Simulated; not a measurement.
## rhombohedral Sb (0 0 1) on beta Si3N4 (0 0 1) (film strained to the substrate, started from cuts of the bulks and a machine-learned relaxation; slabs Si30N40 and Sb18, which can lie off the formulas)

A periodic stack without vacuum, rhombohedral Sb (0 0 1) on beta Si3N4 (0 0 1) (film strained to the substrate, started from cuts of the bulks and a machine-learned relaxation; slabs Si30N40 and Sb18, which can lie off the formulas): substrate slab Si30N40, film Sb18, surface cells [[0, 1], [-1, 0]] and [[-1, 1], [-2, -1]], film strained by +1.1 and +1.1 %, outermost planes NSi/NSi and Sb/Sb as cut, which need not be the usual terminations and can put a slab off its formula.

The start was prepared with a machine-learned potential, and the result is one local minimum, with the in-plane cell held and forces under 0.04 eV/Å; the film can end far from its bulk form.

The numbers are results of PBE (plane waves to 420 eV, PAW), not measurements. No spin–orbit coupling; the runs are not spin-polarised. Its k-point mesh 4×4×1, Fermi–Dirac width 0.05 eV.

```
Property                                                                                    Value
--------------------------------------------------------------------------------  ---------------
interface area                                                                            50.9 Å²
period                                                                                    28.31 Å
heights between the nearest atoms of the two slabs at the two interfaces          3.64 and 1.57 Å
Sb–Si contacts across the interfaces within 1.22 times the sum of covalent radii   3, mean 2.63 Å
N–Sb contacts across the interfaces within 1.22 times the sum of covalent radii    1, mean 2.16 Å
```

```yaml
crystal:
  lattice:
    - [7.66261, 0.00297, 0.12987]
    - [3.83461, 6.62939, -0.28180]
    - [4.92831, 0.79313, 28.39479]
  atoms:
    - { symbol: Si, position: [0.21043, 0.46167, 0.09648] }
    - { symbol: Si, position: [0.47808, 0.63606, 0.04967] }
    - { symbol: Si, position: [0.26300, 0.04526, 0.09865] }
    - { symbol: Si, position: [0.87766, 0.27223, 0.05258] }
    - { symbol: Si, position: [0.86017, 0.67334, 0.05063] }
    - { symbol: Si, position: [0.63063, 0.09902, 0.09635] }
    - { symbol: N, position: [0.36928, 0.19945, 0.09656] }
    - { symbol: N, position: [0.74277, 0.53154, 0.04495] }
    - { symbol: N, position: [0.36738, 0.56624, 0.09994] }
    - { symbol: N, position: [0.35869, 0.89524, 0.04628] }
    - { symbol: N, position: [0.00016, 0.20292, 0.10128] }
    - { symbol: N, position: [0.73879, 0.16750, 0.04670] }
    - { symbol: N, position: [0.11121, 0.52861, 0.04620] }
    - { symbol: N, position: [0.72940, 0.83666, 0.09940] }
    - { symbol: Si, position: [0.13124, 0.47204, 0.20193] }
    - { symbol: Si, position: [0.40025, 0.64292, 0.15152] }
    - { symbol: Si, position: [0.18526, 0.05369, 0.20240] }
    - { symbol: Si, position: [0.81527, 0.27781, 0.15228] }
    - { symbol: Si, position: [0.76652, 0.69622, 0.15100] }
    - { symbol: Si, position: [0.54916, 0.10742, 0.20204] }
    - { symbol: N, position: [0.28799, 0.21115, 0.20242] }
    - { symbol: N, position: [0.66150, 0.53925, 0.15099] }
    - { symbol: N, position: [0.28566, 0.57902, 0.20304] }
    - { symbol: N, position: [0.29219, 0.90494, 0.15063] }
    - { symbol: N, position: [0.92243, 0.20740, 0.20355] }
    - { symbol: N, position: [0.66328, 0.16953, 0.15068] }
    - { symbol: N, position: [0.02885, 0.54307, 0.15036] }
    - { symbol: N, position: [0.65608, 0.84548, 0.20287] }
    - { symbol: Si, position: [0.05302, 0.48231, 0.30548] }
    - { symbol: Si, position: [0.32183, 0.65257, 0.25461] }
    - { symbol: Si, position: [0.10628, 0.06442, 0.30565] }
    - { symbol: Si, position: [0.73902, 0.28852, 0.25489] }
    - { symbol: Si, position: [0.68570, 0.70683, 0.25438] }
    - { symbol: Si, position: [0.47057, 0.11759, 0.30556] }
    - { symbol: N, position: [0.20922, 0.22163, 0.30632] }
    - { symbol: N, position: [0.58219, 0.54925, 0.25490] }
    - { symbol: N, position: [0.20621, 0.59029, 0.30647] }
    - { symbol: N, position: [0.21477, 0.91449, 0.25429] }
    - { symbol: N, position: [0.84366, 0.21798, 0.30670] }
    - { symbol: N, position: [0.58470, 0.18143, 0.25427] }
    - { symbol: N, position: [0.94788, 0.55262, 0.25409] }
    - { symbol: N, position: [0.57805, 0.85587, 0.30638] }
    - { symbol: Si, position: [0.97666, 0.49528, 0.40820] }
    - { symbol: Si, position: [0.24283, 0.66402, 0.35827] }
    - { symbol: Si, position: [0.02418, 0.07694, 0.40829] }
    - { symbol: Si, position: [0.65981, 0.29959, 0.35839] }
    - { symbol: Si, position: [0.60712, 0.71699, 0.35818] }
    - { symbol: Si, position: [0.39477, 0.12443, 0.40829] }
    - { symbol: N, position: [0.12984, 0.23257, 0.41079] }
    - { symbol: N, position: [0.50319, 0.56016, 0.35849] }
    - { symbol: N, position: [0.12468, 0.60754, 0.41036] }
    - { symbol: N, position: [0.13677, 0.92607, 0.35749] }
    - { symbol: N, position: [0.76080, 0.22650, 0.41048] }
    - { symbol: N, position: [0.50500, 0.19287, 0.35747] }
    - { symbol: N, position: [0.86992, 0.56164, 0.35735] }
    - { symbol: N, position: [0.50534, 0.86295, 0.41032] }
    - { symbol: Si, position: [0.93671, 0.49690, 0.50461] }
    - { symbol: Si, position: [0.16195, 0.67707, 0.46438] }
    - { symbol: Si, position: [0.92630, 0.12046, 0.50467] }
    - { symbol: Si, position: [0.57756, 0.31045, 0.46448] }
    - { symbol: Si, position: [0.52822, 0.72655, 0.46435] }
    - { symbol: Si, position: [0.31264, 0.11007, 0.50482] }
    - { symbol: N, position: [0.04520, 0.24462, 0.52174] }
    - { symbol: N, position: [0.42343, 0.57115, 0.46348] }
    - { symbol: N, position: [0.05112, 0.61519, 0.51471] }
    - { symbol: N, position: [0.06526, 0.94020, 0.46087] }
    - { symbol: N, position: [0.67927, 0.24282, 0.51484] }
    - { symbol: N, position: [0.41610, 0.21080, 0.46092] }
    - { symbol: N, position: [0.79438, 0.56227, 0.46078] }
    - { symbol: N, position: [0.42256, 0.87159, 0.51471] }
    - { symbol: Sb, position: [0.21599, 0.08044, 0.98937] }
    - { symbol: Sb, position: [0.83491, 0.82133, 0.96542] }
    - { symbol: Sb, position: [0.49545, 0.48517, 0.96960] }
    - { symbol: Sb, position: [0.87578, 0.47091, 0.91892] }
    - { symbol: Sb, position: [0.51390, 0.14796, 0.92298] }
    - { symbol: Sb, position: [0.20546, 0.82143, 0.92148] }
    - { symbol: Sb, position: [0.02072, 0.47742, 0.70581] }
    - { symbol: Sb, position: [0.68197, 0.14704, 0.70420] }
    - { symbol: Sb, position: [0.35263, 0.81006, 0.70482] }
    - { symbol: Sb, position: [0.05945, 0.13969, 0.65254] }
    - { symbol: Sb, position: [0.72576, 0.80411, 0.65168] }
    - { symbol: Sb, position: [0.38983, 0.47455, 0.65039] }
    - { symbol: Sb, position: [0.91743, 0.15924, 0.83918] }
    - { symbol: Sb, position: [0.60288, 0.80326, 0.84268] }
    - { symbol: Sb, position: [0.24709, 0.48918, 0.83874] }
    - { symbol: Sb, position: [0.29671, 0.14281, 0.78784] }
    - { symbol: Sb, position: [0.95885, 0.81702, 0.78631] }
    - { symbol: Sb, position: [0.62398, 0.48065, 0.78662] }
```
